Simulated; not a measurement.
CaF2 (fluorite type), cell Ca32F64, with the crystal as the starting point [in the run: the framework stayed ordered while some atoms moved; mean temperature 1271 K (target 1270 K); density 2.68 g/cm³, volume +19 % from the start crystal's], 1270 K. 24 frames were taken from MD with PBE run with an electronic-structure code and computed both with PBE and with ASE with the machine-learned potential CHGNet 0.3.0.

```
Property                                           Value
-----------------  -------------------------------------
plane-wave cutoff                                 420 eV
k-points                                          Γ only
Fermi-Dirac width                               0.109 eV
spin               not polarised; no spin-orbit coupling
```

Preparation at the same level, by Langevin dynamics: warm 0.06 ps from 2540 to 1270 K; settle 2.25 ps at 1270 K, volume free; hold 0.38 ps at 1270 K. On the run's last frame a denser k-mesh moved the forces by 0.001 eV/Å rms, the static pressure by -0.01 GPa and the free energy by 0 meV/atom, which is about how far such values are converged in k-points; the cutoff was not tested. Warnings of the run: stress scf threshold loose, symmetry auto disabled.

Question: Estimate the errors of the potential against DFT for these frames.

Answer: 
The rms force component in DFT comes out as 0.77 eV/Å and the rms force difference, CHGNet less DFT is 0.080 eV/Å. The relative force difference is 10 % and the slope of CHGNet against DFT forces is 0.96. The rms difference of relative energies comes out as 1.0 meV/atom and the spread of DFT energies over the frames is 9.7 meV/atom. The static pressure, CHGNet less DFT is -0.24 GPa. The force difference by element is Ca 0.104, F 0.066 eV/Å.
Forces are off by 10 % of their rms size. The potential was trained on another code's PBE and PBE+U relaxation paths of database crystals (MPtrj), so part of the difference may be that of settings. The k-mesh hardly matters here: a denser one moves the DFT forces of one frame by 0.001 eV/Å rms and its pressure by -0.01 GPa.
